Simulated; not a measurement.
Lattice thermal conductivity (direction average) of Al (fcc (Cu type), Fm-3m) from the linearised phonon Boltzmann equation (three-phonon plus isotope scattering), PBEsol density-functional theory (plane waves, PAW); third-order constants from a 64-atom supercell out to 5.3 Å, harmonic mesh 8×8×8, k mesh 16×16×16, scattering mesh 21×21×21. This is the lattice part alone, without phonon-electron scattering, which would lower it where carriers are present.

```csv
T (K),κ (W/m/K)
200,?
250,22.8
300,19.2
400,14.6
500,11.8
600,9.85
```

Task: Fit a power law y = A x^b to κ (y) against T (x) over the rows shown, predict the withheld row, and say how far to trust it.

Result: With u = ln x and v = ln y, the means are 5.966 and 2.704, Σ(u−ū)(v−v̄) = -0.4925 and Σ(u−ū)² = 0.5145, so the slope is -0.957 and the intercept 8.413. The largest residual of the fit is 0.046. At x = 200 it predicts 28.3; the computed value is 28.0, so the extrapolation misses by +0.3 (+1.0 %). The form of the fit is imposed, not derived, and one withheld row is a single test of it.

The result is for a perfect infinite crystal and omits four-phonon processes.

The crystal is held in this phase throughout; melting and phase transitions are not modelled.

The program is a quantum-chemistry and plane-wave code.
